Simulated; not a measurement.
Consider AlN in the wurtzite structure (space group P6_3mc, No. 186; a = 3.1138 Å, c = 4.9836 Å).

The other end (x = 1) is AlAs in the wurtzite structure (space group P6_3mc, No. 186; a model cell, its experimental status unchecked): 22.84 Å³/atom, gap 1.64 eV; this end may not be an ambient phase.

Level of theory: Kohn–Sham DFT with the PBEsol functional, run with PAW and 420 eV plane waves, without spin-orbit coupling.

As replaces a fraction x of N; each row is one arrangement (x, atoms in the cell, starting space group or random), fully relaxed.

One change was made to it. Results:

The mean first-shell distances amounts to N–Al 1.973 Å (shortest in the end compound 1.892 Å), As–Al 2.345 Å (shortest in the end compound 2.455 Å); the mixing energy amounts to +0.310 eV/atom (against an end that may be hypothetical).

Problem. Which change produced these results?
(A) x(As) = 0.333, 12 atoms, P31m
(B) x(As) = 0.5, 12 atoms, Cm
(C) x(As) = 0.833, 12 atoms, Cm

Solution. A, x(As) = 0.333, 12 atoms, P31m. For comparison, the mixing energy in the other runs: x(As) = 0.5, 12 atoms, Cm gives +0.37 eV/atom; x(As) = 0.833, 12 atoms, Cm gives +0.16 eV/atom.

These are small ordered cells, not random alloys; other orderings at the same x differ. The cell at x(As) = 0.5 rebuilt strongly on relaxation and ended with close Al–Al contacts, so its mixing energy is not that of an intact wurtzite alloy. Whether these cells are dynamically stable was not tested. All final runs are without spin polarisation. This is not the structure that AlAs has at room temperature and ambient pressure. The zero or small gap of Al2AsN and Al6As5N can change with the level of theory.
